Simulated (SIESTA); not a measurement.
A working SIESTA input for LiMn2O4 (Fd-3m, 14 atoms in the cell) (DFT, GGA PBEsol, numerical atomic orbitals DZP, PseudoDojo PBEsol standard norm-conserving potentials (rewritten from UPF to PSML)):

```
# files in the folder: Li.psml Mn.psml O.psml (PseudoDojo PBEsol standard)
SystemName  LiMn2O4
SystemLabel siesta

NumberOfAtoms                14
NumberOfSpecies              3
%block ChemicalSpeciesLabel
  1 3 Li
  2 25 Mn
  3 8 O
%endblock ChemicalSpeciesLabel
LatticeConstant              1.0 Bohr
%block LatticeVectors
     0.000000000    7.789451086    7.789451086
     7.789451086    0.000000000    7.789451086
     7.789451086    7.789451086    0.000000000
%endblock LatticeVectors
AtomicCoordinatesFormat      ScaledCartesian
%block AtomicCoordinatesAndAtomicSpecies
    11.684176629   11.684176629   11.684176629  1
     7.789451086    7.789451086    7.789451086  1
     1.947362771    1.947362771    1.947362771  2
     1.947362771    5.842088314    5.842088314  2
     5.842088314    5.842088314    1.947362771  2
     5.842088314    1.947362771    5.842088314  2
    13.840140900   13.840140900   13.840140900  3
     5.633486814    9.945415357    9.945415357  3
     9.528212357    9.528212357   13.840140900  3
     9.945415357    5.633486814    9.945415357  3
    13.840140900    9.528212357    9.528212357  3
     5.633486814    5.633486814    5.633486814  3
     9.528212357   13.840140900    9.528212357  3
     9.945415357    9.945415357    5.633486814  3
%endblock AtomicCoordinatesAndAtomicSpecies

XC.functional                GGA
XC.authors                   PBEsol
PAO.BasisSize                DZP
PAO.EnergyShift              0.01 Ry
PAO.Polarization.NonPerturbative true
MeshCutoff                   400 Ry
%block kgrid.MonkhorstPack
    3   0   0  0.0
    0   3   0  0.0
    0   0   3  0.0
%endblock kgrid.MonkhorstPack
OccupationFunction           FD
ElectronicTemperature        0.05 eV
Spin                         polarized
%block DM.InitSpin
  1 +0.00
  2 +0.00
  3 +4.00
  4 +4.00
  5 +4.00
  6 +4.00
  7 +0.00
  8 +0.00
  9 +0.00
  10 +0.00
  11 +0.00
  12 +0.00
  13 +0.00
  14 +0.00
%endblock DM.InitSpin

MaxSCFIterations             150
SCF.Mixer.Method             Pulay
SCF.Mixer.Weight             0.1
SCF.Mixer.History            8
SCF.DM.Tolerance             1.0E-05
Diag.ParallelOverK           true
WriteForces                  true
Charge.Mulliken              end
```

The run converged in 23 iterations: free energy E − TS -15821.0378 eV; Fermi level (on the code's own zero) -4.98 eV; pressure -10.12 GPa; largest force (vector length) 0.350 eV/Å; size of the cell's spin moment 10.02 μB. This is a ferromagnetic low-spin state with about 2.55 μB on each Mn, whereas the Mn3+ in real LiMn2O4 is high-spin. Each of these slips is then made, one at a time:

(1)
```diff
-MaxSCFIterations             150
+MaxSCFIterations             3
+SCF.MustConverge             false
```

(2)
```diff
-PAO.EnergyShift              0.01 Ry
+PAO.EnergyShift              0.2 Ry
```

(3)
```diff
-  3 +4.00
-  4 +4.00
-  5 +4.00
-  6 +4.00
+  3 +0.00
+  4 +0.00
+  5 +0.00
+  6 +0.00
```

Problem. Predict the outcome of each change.

Solution. 
(1) An iteration limit that is too low, with the stop on failure switched off. The run ended unconverged after 3 iterations, yet still printed results: a free energy of -15815.08 eV and a largest force of 1.203 eV/Å, against -15821.04 eV and 0.350 eV/Å for the sound input.

(2) An energy shift that confines the orbitals too tightly. The run converged in 17 iterations without an error; against the sound input the free energy goes up by 13.4 eV/atom, the pressure goes from -10.12 to -174.9 GPa, the largest force goes from 0.350 to 7.222 eV/Å and the size of the net moment goes from 0.72 to 1.00 μB/atom.

(3) A spin-polarised run without starting moments. The run converged in 21 iterations without an error; against the sound input the free energy goes up by 313 meV/atom, the pressure goes from -10.12 to -14.89 GPa, the largest force goes from 0.350 to 0.642 eV/Å and the size of the net moment goes from 0.72 to 0.00 μB/atom.

The starting cell comes from a database of published, mostly measured structures (it also holds non-ambient and calculated ones), without a prior relaxation at this level. The magnetic order is the one reached from the typed start; others were not searched systematically. Values carry the incompleteness of an atom-centred basis. In the base run, with a pressure of about -10 GPa the cell is away from its equilibrium volume at this level. Without a gap this mesh is coarse (it stands for a supercell whose shortest vector is 17 Å).

Left out of this page: 3 runs of the series outside the window shown, repeating another row's setting, or not comparable.
